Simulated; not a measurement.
A set of cells, compared by their Bader charge of N.

Cell A: a slab of Mo (bcc, Im-3m) cut along (110), 25 atoms, oblique cell of 5.48 × 8.94 Å (28.3 Å²), symmetry Cm within 0.02 Å, 12.2 Å thick under 16 Å of vacuum, in-plane vectors held at the crystal's; planes from bottom to top: Mo4 × 6 | N, its two faces unlike (dipole correction applied); added, foreign or displaced atoms, above the top plane: N bound to 3 Mo at 1.95–2.13 Å; spin state with PBE: run without spin, k-point mesh 15×9×1.
```xyz
25
Lattice="5.4752 0.0000 0.0000 -7.3002 5.1620 0.0000 0.0000 0.0000 28.4235" Properties=species:S:1:pos:R:3 pbc="T T T"
Mo    -1.8530     5.1854     8.0807
Mo    -0.0267     3.8937    10.2137
Mo     1.7975     2.6038    12.4674
Mo     3.6339     1.3052    14.6953
Mo    -1.8518     5.1840    16.9447
Mo     0.0265     3.8558    19.1517
Mo     1.7960     2.6052     8.0781
Mo     3.6189     1.3158    10.2119
Mo    -1.8549     5.1865    12.4530
Mo    -0.0400     3.9029    14.6968
Mo     1.7825     2.6143    16.8949
Mo     3.5319     1.3772    19.0601
Mo    -4.5900     5.1853     8.0947
Mo    -2.7654     3.8951    10.2251
Mo    -0.9399     2.6031    12.4760
Mo     0.8914     1.3176    14.7133
Mo    -4.5919     5.1822    16.9820
Mo    -2.7524     3.8916    19.1815
Mo    -0.9404     2.6036     8.0949
Mo     0.8841     1.3132    10.2252
Mo    -4.5894     5.1848    12.4760
Mo    -2.7673     3.8867    14.7132
Mo    -0.9382     2.6062    16.9819
Mo     0.8914     1.3018    19.1815
N      0.3545    -0.2477    20.2433
```

Cell B: a slab of Mo (bcc, Im-3m) cut along (110), 25 atoms, oblique cell of 5.48 × 8.94 Å (28.3 Å²), symmetry Cm within 0.02 Å, 11.6 Å thick under 16 Å of vacuum, in-plane vectors held at the crystal's; planes from bottom to top: Mo4 × 5 | N | Mo4, its two faces unlike (dipole correction applied); added, foreign or displaced atoms, within the planes: N between the top two Mo planes and bound to Mo of both, with one Mo of the top plane pushed outward; spin state with PBE: run without spin, k-point mesh 15×9×1.
```
CELL_PARAMETERS angstrom
      5.47516     0.00000     0.00000
     -7.30022     5.16203     0.00000
      0.00000     0.00000    27.41605
ATOMIC_POSITIONS crystal
  Mo 0.00022 0.99451 0.29358
  Mo 0.00008 0.74444 0.37135
  Mo 0.00030 0.49475 0.45331
  Mo 0.99792 0.24429 0.53500
  Mo 0.99359 0.99503 0.61931
  Mo 0.99742 0.75769 0.69436
  Mo 0.99977 0.49429 0.29359
  Mo 0.99988 0.24433 0.37135
  Mo 0.99971 0.99446 0.45330
  Mo 0.00209 0.74639 0.53499
  Mo 0.00641 0.50146 0.61931
  Mo 0.00257 0.26035 0.69436
  Mo 0.50001 0.99426 0.29379
  Mo 0.50001 0.74416 0.37160
  Mo 0.49999 0.49379 0.45367
  Mo 0.50000 0.24342 0.53516
  Mo 0.49998 0.00311 0.61728
  Mo 0.50001 0.80032 0.71611
  Mo 0.50001 0.49448 0.29378
  Mo 0.49998 0.24421 0.37170
  Mo 0.50001 0.99425 0.45341
  Mo 0.50003 0.74495 0.53514
  Mo 0.49995 0.48434 0.61300
  Mo 0.49997 0.26057 0.70081
  N  0.50010 0.65113 0.66441
```

Cell C: a slab of Mo (bcc, Im-3m) cut along (100), 33 atoms, square cell of 6.32 Å (40.0 Å²), symmetry P4mm within 0.02 Å, 11.3 Å thick under 16 Å of vacuum, in-plane vectors held at the crystal's; planes from bottom to top: Mo4 × 8 | N; added, foreign or displaced atoms, above the top plane: N bound to 5 Mo at 2.13–2.19 Å; spin state with PBE: run without spin, k-point mesh 6×6×1.
```
CELL_PARAMETERS angstrom
      6.32217     0.00000     0.00000
      0.00000     6.32217     0.00000
      0.00000     0.00000    27.56277
ATOMIC_POSITIONS crystal
  Mo 0.99938 0.99938 0.34586
  Mo 0.24940 0.24940 0.29618
  Mo 0.99904 0.99904 0.46127
  Mo 0.24938 0.24938 0.40577
  Mo 0.99607 0.99607 0.57589
  Mo 0.24937 0.24937 0.52001
  Mo 0.01211 0.01211 0.68785
  Mo 0.24936 0.24936 0.63006
  Mo 0.99938 0.49940 0.34586
  Mo 0.24939 0.74939 0.29608
  Mo 0.99905 0.49969 0.46127
  Mo 0.24938 0.74938 0.40605
  Mo 0.99606 0.50265 0.57589
  Mo 0.24936 0.74936 0.52079
  Mo 0.01213 0.48657 0.68785
  Mo 0.24934 0.74935 0.63679
  Mo 0.49940 0.99938 0.34586
  Mo 0.74939 0.24939 0.29608
  Mo 0.49969 0.99905 0.46127
  Mo 0.74938 0.24938 0.40605
  Mo 0.50265 0.99606 0.57589
  Mo 0.74936 0.24936 0.52079
  Mo 0.48657 0.01213 0.68785
  Mo 0.74935 0.24934 0.63679
  Mo 0.49940 0.49940 0.34586
  Mo 0.74939 0.74939 0.29609
  Mo 0.49970 0.49970 0.46127
  Mo 0.74938 0.74938 0.40560
  Mo 0.50265 0.50265 0.57589
  Mo 0.74936 0.74936 0.51968
  Mo 0.48661 0.48661 0.68784
  Mo 0.74934 0.74934 0.63657
  N  0.24935 0.24935 0.70727
```

Cell D: a slab of Mo (bcc, Im-3m) cut along (100), 33 atoms, square cell of 6.32 Å (40.0 Å²), symmetry P4mm within 0.02 Å, 11.3 Å thick under 16 Å of vacuum, in-plane vectors held at the crystal's; planes from bottom to top: Mo4 × 6 | Mo4N | Mo3 | Mo, its two faces unlike (dipole correction applied); added, foreign or displaced atoms, within the planes: N bound to 6 Mo at 1.83–2.26 Å; spin state with PBE: run without spin, k-point mesh 6×6×1.
```
Mo32N
1.0
    6.32217     0.00000     0.00000
    0.00000     6.32217     0.00000
    0.00000     0.00000    27.38314
Mo N
32 1
Direct
  0.00000   0.00000   0.34640
  0.25051   0.25051   0.29665
  0.00000   0.00000   0.46167
  0.25019   0.25019   0.40735
  0.00000   0.00000   0.57188
  0.25218   0.25218   0.52277
  0.00000   0.00000   0.71014
  0.25236   0.25236   0.64182
  0.00000   0.50000   0.34660
  0.25051   0.74949   0.29665
  0.00000   0.50000   0.46286
  0.25019   0.74981   0.40735
  0.00000   0.50000   0.57847
  0.25218   0.74782   0.52277
  0.00000   0.50000   0.69326
  0.25236   0.74764   0.64182
  0.50000   0.00000   0.34660
  0.74949   0.25051   0.29665
  0.50000   0.00000   0.46286
  0.74981   0.25019   0.40735
  0.50000   0.00000   0.57847
  0.74782   0.25218   0.52277
  0.50000   0.00000   0.69326
  0.74764   0.25236   0.64182
  0.50000   0.50000   0.34679
  0.74949   0.74949   0.29665
  0.50000   0.50000   0.46328
  0.74981   0.74981   0.40735
  0.50000   0.50000   0.57965
  0.74782   0.74782   0.52277
  0.50000   0.50000   0.69185
  0.74764   0.74764   0.64182
  0.00000   0.00000   0.64345
```

Computed with an electronic-structure code (plane waves, PAW), the program's default PAW set, cutoff 420 eV. The structures are at rest with PBE, within the held lattices. Neutral cells; Fermi-Dirac smearing of at most 0.10 eV in the solids, energies taken to zero width. Larger cells are relaxed from a start prepared with the learned potential CHGNet, on the same k-point mesh (A and B) or a coarser one of 4×4×1 (C and D), till forces fall under 0.03 eV/Å, which some starts already meet. The structures are the rest points that the relaxations reached, not proven lowest. No Hubbard U is applied. Values are for these cell sizes. A dispersion term ran beside these levels; it doesn't touch the electrons. Electrons of density maxima off the nuclei are shared among the atoms. Mean over the atoms, with the range where they differ; positive means electrons lost.

Q: Predict the Bader charge of N (e) of each cell with PBE.

A: 
| system | PBE |
|---|---|
| A | -1.23 |
| B | -1.46 |
| C | -1.36 |
| D | -1.41 |

With PBE the value is lowest for B and highest for A.

The program is an electronic-structure code.
